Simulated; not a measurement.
Adsorption energy and surface dipole of O on the 1x1 (0001) surface of W2C (cut with top plane 3 W), one in a 1x1 cell, started at the site 'hollow W-W-W over C at depth 3.5 Å', worked from the runs' numbers; total energies count from the potentials' own zero.

Host crystal: W2C, a metal or without a clear band gap (PBE).

Method: PBE (plane waves to 420 eV, PAW).

Slab: 18 atoms, 7.0 Å thick at the start under the adsorbate (thin: gaps and levels are the slab's own); k 6x6x1, smearing 0.1 eV, dipole-corrected; 8 atoms held, the rest relaxed; held to the start's symmetry, so lower structures may exist; no spin, no spin-orbit, no U, no dispersion correction. At the end it is bonded to 3 W. In PBE it is, or lies within 0.03 eV of, the lowest of the starts that converged.

| quantity | value |
|---|---|
| slab with the adsorbate | -126433.292 eV |
| clean slab, same cell and mesh | -125863.580 eV |
| reference, ½ O2(g) | -564.968 eV |
| area of the cell | 23.80 Å² |
| change of the step from the bottom to the top vacuum level | -0.140 eV |

Task: What is the adsorption energy against this reference?

Result: E(slab + adsorbate) − E(slab) − E(reference) = -4.74 eV, so in this state the adsorbate is more stable than in the reference, at a coverage of 4.20 a nm².

Task: What dipole does adsorption add to the slab along the outward normal (Helmholtz relation, ε₀ = 0.005526 e/(V·Å))?

Result: p = −ε₀·A·ΔV = 0.018 e·Å = 0.09 D; its positive end points to the vacuum, which lowers the vacuum level.
